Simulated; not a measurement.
The parent structure is MgO in the rock salt structure (space group Fm-3m, No. 225; a = 4.254 Å).

(Cell as relaxed with PBE.)

Levels (PAW): PBE (420 eV, scalar-relativistic without spin-orbit coupling); PBEsol (420 eV, scalar-relativistic without spin-orbit coupling).

Each level relaxes its own structure.

```tsv
base	PBE	PBEsol
volume per atom	9.62 Å³	9.35 Å³
lattice parameter a	425.4 pm	421.4 pm
band gap	4.46 eV	4.62 eV
```

One thing is altered: a fraction x = 0.667 of the Mg sites is given to Ca, ordered in a cell of 6 atoms (starting symmetry Immm) and fully relaxed.

| quantity | PBE | PBEsol |
|---|---|---|
| shift of the gap caused by the change | -0.38 eV | … |
| mixing energy | +83 meV/atom | … |
| gap character (in this cell's own zone, which can be folded) | direct at Γ | … |

What does PBEsol give?


- shift of the gap caused by the change, PBEsol: -0.52 eV
- mixing energy, PBEsol: +80 meV/atom
- gap character (in this cell's own zone, which can be folded), PBEsol: indirect, Γ → X

PBE's shift of the gap caused by the change lies 0.14 eV above PBEsol's; PBE's mixing energy lies 3 meV/atom above PBEsol's; they disagree on the gap character. Neither level is exact; PBEsol is the comparison here, not a measurement.

These are small ordered cells, not random alloys; other orderings at the same x differ. No phonon test of stability was made. k-point labels follow each cell's own Brillouin zone.
